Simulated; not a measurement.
## V2AsC under a change: isotropic strain +3.64 %

Start from V2AsC (space group P6_3/mmc, No. 194; a = 3.070 Å, c = 11.297 Å; a cell from a computed database, its experimental status unchecked).

The change: the cell is scaled by 1.0364 in all directions, atoms relaxed at fixed cell.

Level of theory: DFT with PBEsol, PAW potentials and a 420 eV plane-wave cutoff, no spin-orbit coupling. Γ-centred 17×17×4 mesh, Fermi–Dirac width 0.05 eV.

| quantity | base | changed | shift |
|---|---|---|---|
| volume per atom | 11.52 Å³ | 12.83 Å³ | +1.305 Å³ |
| space group | P6_3/mmc (No. 194) | P6_3/mmc (No. 194) | – |
| shortest interatomic distance | 2.051 Å | 2.107 Å | +0.056 Å |
| energy relative to the base (free energy F) | 0 meV/atom | +83 meV/atom | +83 meV/atom |
| pressure (mean of the normal stresses, compression positive) | 0.0 GPa | -18.4 GPa | -18.4 GPa |
| band gap | zero | zero | – |
| largest internal atomic displacement | – | 0.038 Å | – |

Final structure:

```
V2AsC
1.0
    3.18131     0.00000     0.00000
   -1.59066     2.75510     0.00000
    0.00000     0.00000    11.70776
V As C
4 2 2
Direct
  0.66667   0.33333   0.58813
  0.33333   0.66667   0.41187
  0.33333   0.66667   0.08813
  0.66667   0.33333   0.91187
  0.66667   0.33333   0.25000
  0.33333   0.66667   0.75000
  0.00000   0.00000   0.50000
  0.00000   0.00000   0.00000
```

Stability against distortions was not tested. Starting moments died away, wholly or in part, for the base; another magnetic solution may exist. The final runs are not spin-polarised. V2AsC has a high density of states at the Fermi level and may be magnetic at this level.
